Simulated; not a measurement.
## By hand: formation energy of ReB2 (P6₃/mmc) from the elements

Subject: the formation energy of ReB2 (P6₃/mmc) from the elements. Reaction: 2 B (R-3m) + Re (hcp) → ReB2 (P6₃/mmc). A negative value means that the right-hand side lies lower. The value is per atom of the solid.

ReB2 (P6₃/mmc), 6 atoms in the cell; spin state with PBE: run without spin. Conventional cell: a = 2.9101 Å, b = 2.9101 Å, c = 7.4967 Å, α = 90.00°, β = 90.00°, γ = 120.00°.

Method: PAW, neutral cells at 0 K with nuclei at rest, on structures from PBE. The program runs with its PAW set soft_1. A dispersion term (D3(BJ), or D4 for r2SCAN) was computed beside these levels and is taken off wherever the name lacks it. Space groups of crystals are read within 0.01 Å. Spin-orbit coupling is left out.

Total energies of the cells in eV, at zero smearing width. They compare only within one column; the weights balance every element.

| cell | atoms | weight | PBE |
|---|---|---|---|
| ReB2 (P6₃/mmc) | 6 | +3 | -22364.84749 |
| B (R-3m) | 12 | −1 | -1870.99274 |
| Re (hcp) | 2 | −3 | -21738.59857 |

PBE: 3 × (-22364.84749) − (-1870.99274) − 3 × (-21738.59857) = -7.754 eV; dividing by 18 atoms gives -0.43 eV/atom.

What follows from the PBE value: A formula unit of ReB2 has 3 atoms, so it forms with -0.4308 × 3 = -1.292 eV, or -124.7 kJ/mol at 96.485 kJ/mol per eV.
